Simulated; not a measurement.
**A computed series for TiC: response to strain**

Consider TiC in the rock salt structure (space group Fm-3m, No. 225; a = 4.261 Å; relaxed with 0.1 eV smearing). Axes: x, y, z lie along the cube axes.

Strains are applied to the cell and any free atomic positions relax.

Calculations: DFT with LDA, PAW potentials and a 420 eV plane-wave cutoff, scalar-relativistic without spin-orbit coupling.

Candidates:
(a) tensor shear ε_xy = +1.14 %
(b) tensor shear ε_xy = +0.86 %
(c) tensor shear ε_xy = +1.43 %
(d) tensor shear ε_xy = +2.00 %

Notes on the quantities. energy relative to the base: free energy F.

Question: Order them by energy relative to the base, highest first.

Answer: (d) tensor shear ε_xy = +2.00 % (+8.6 meV/atom), (c) tensor shear ε_xy = +1.43 % (+4.4 meV/atom), (a) tensor shear ε_xy = +1.14 % (+2.8 meV/atom), (b) tensor shear ε_xy = +0.86 % (+1.6 meV/atom)

Stability against distortions was not tested. All final runs are without spin polarisation.
